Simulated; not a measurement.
Results of HSE06 (PAW) for ScAlMgO4 (R3m, No. 160, 7 atoms in the cell; start mp-1221961).

Numerical settings: plane-wave cutoff 460 eV, 8×8×8 k mesh, Fermi–Dirac smearing 0.01 eV, scalar-relativistic PAW data made under PBE.

Cell (relaxed with PBEsol):

```
AlMgScO4
1.0
    1.61976     0.93517     8.27548
   -1.61976     0.93517     8.27548
    0.00000    -1.87034     8.27548
Mg Sc Al O
1 1 1 4
Direct
  0.21738   0.21738   0.21738
  0.00467   0.00467   0.00467
  0.78663   0.78663   0.78663
  0.12058   0.12058   0.12058
  0.86189   0.86189   0.86189
  0.29714   0.29714   0.29714
  0.71200   0.71200   0.71200
```

**Question.** What does this level give for the band gap?

**Answer.** 
* **band gap**: 6.09 eV

Note: cell and atoms aren't relaxed at this level (largest force component 0.15 eV/Å, pressure -0.3 GPa).

The result took very roughly 26 core-minutes.

A start named mp-… is a Materials Project structure, which need not be a measured phase.
